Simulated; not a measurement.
**(Hf,Ce)O2: Ce$_{3}$HfO$_{8}$**

A 24-atom cell of (Hf,Ce)O2 started in the monoclinic (baddeleyite) structure, site fractions Hf 0.250, Ce 0.750, short-range order +0.05 among the nearest mixed sites of the first mixed sublattice (0 is random, a negative value favours unlike neighbours), space group P2_1 at the end, its cell sheared by up to 8° against the end member's.

Values marked by level come from PBE (plane waves to 420 eV, PAW); HSE06 (plane waves to 420 eV, PAW). Geometries and values that name no level are of the first. No spin–orbit coupling; the runs are not spin-polarised; PBE gaps are too small against experiment; cerium has no Hubbard term. Its k-point mesh 2×4×4, Fermi–Dirac width 0.01 eV. HSE06 ran on meshes of its own (2×3×3); its edges and gaps are taken over the mesh and over extra points off it, mostly where PBE has its edges.

The volume per atom comes out as 13.19 Å³. The Ce–O bonds (within 1.22 times the sum of covalent radii) comes out as 2.370 Å on average, from 2.142 to 2.582 (48) and the Hf–O bonds (within 1.22 times the sum of covalent radii) comes out as 2.197 Å on average, from 2.128 to 2.305 (14). The check of the structure type is not passed: over a tenth of the atoms count other neighbours than the ideal type within 1.2 times their shortest bond (scaled by covalent radii), so no mixing enthalpy is given, the PBE gap over the mesh and listed points off it is 1.96 eV and the HSE06 gap (2×3×3 mesh) is 3.57 eV.

```xyz
24
Lattice="10.7500 0.0000 -0.8627 0.0000 5.4045 0.0000 0.2774 0.0000 5.4267" Properties=species:S:1:pos:R:3 pbc="T T T"
Ce     1.5207     2.7422     3.9115
Hf     7.0442     2.4974     3.4227
Ce     4.1233     2.7379     1.0905
Ce     9.4376     2.6644     0.5377
Ce     4.2704     5.4445     3.7972
Hf     9.4968     5.1996     3.4233
Ce     1.3904     0.0357     1.1915
Ce     6.8261    -0.0378     0.8815
O      0.1634     1.2078     5.0829
O      5.7518     1.6309     4.8741
O      5.1961     4.3427    -0.0586
O     10.5970     4.0113    -0.8266
O      5.6277     3.9100     2.6259
O     10.7893     4.3331     1.9719
O      0.3176     1.6405     2.3406
O      5.6667     1.3091     2.2459
O      2.8653     4.0797     5.1644
O      8.2063     3.9326     4.5989
O      2.6951     1.3836    -0.1670
O      8.0689     1.1963    -0.6176
O      2.9258     1.3775     2.5443
O      8.3348     1.2303     2.2471
O      2.8185     4.0859     2.4490
O      8.1947     3.8985     2.0368
```
